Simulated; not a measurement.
Response to strain in Au

The parent structure is Au in the fcc (Cu type) structure (space group Fm-3m, No. 225; a = 4.1245 Å; relaxed with 0.1 eV smearing). Axes: x, y, z lie along the cube axes.

Strains are applied to the cell and any free atomic positions relax; under biaxial strain the out-of-plane vector relaxes too.

The values are results of Kohn–Sham DFT with the r2SCAN functional, run with PAW and 500 eV plane waves, scalar-relativistic without spin-orbit coupling, not measurements.

Notes on the quantities. pressure: mean of the normal stresses, compression positive; energy relative to the base: free energy F.

```json
[
 {"change": "base", "pressure": "0.0 GPa", "out-of-plane strain": "–", "energy relative to the base": "0 meV/atom"},
 {"change": "biaxial strain +0.42 %, plane normal [111], relaxed out of plane", "pressure": "-0.2 GPa", "out-of-plane strain": "-0.67 %", "energy relative to the base": "+0.2 meV/atom"},
 {"change": "biaxial strain +0.83 %, plane normal [111], relaxed out of plane", "pressure": "?", "out-of-plane strain": "?", "energy relative to the base": "?"},
 {"change": "biaxial strain +1.25 %, plane normal [111], relaxed out of plane", "pressure": "-0.7 GPa", "out-of-plane strain": "-1.89 %", "energy relative to the base": "+1.5 meV/atom"},
 {"change": "biaxial strain +1.67 %, plane normal [111], relaxed out of plane", "pressure": "-1.0 GPa", "out-of-plane strain": "-2.46 %", "energy relative to the base": "+2.6 meV/atom"},
 {"change": "biaxial strain +2.08 %, plane normal [111], relaxed out of plane", "pressure": "-1.2 GPa", "out-of-plane strain": "-2.99 %", "energy relative to the base": "+4.1 meV/atom"},
 {"change": "biaxial strain +2.50 %, plane normal [111], relaxed out of plane", "pressure": "-1.5 GPa", "out-of-plane strain": "-3.52 %", "energy relative to the base": "+6.0 meV/atom"}
]
```

**Question.** Complete the table.

**Answer.** 
- biaxial strain +0.83 %, plane normal [111], relaxed out of plane, pressure: -0.5 GPa
- biaxial strain +0.83 %, plane normal [111], relaxed out of plane, out-of-plane strain: -1.28 %
- biaxial strain +0.83 %, plane normal [111], relaxed out of plane, energy relative to the base: +0.7 meV/atom

Stability against distortions was not tested.
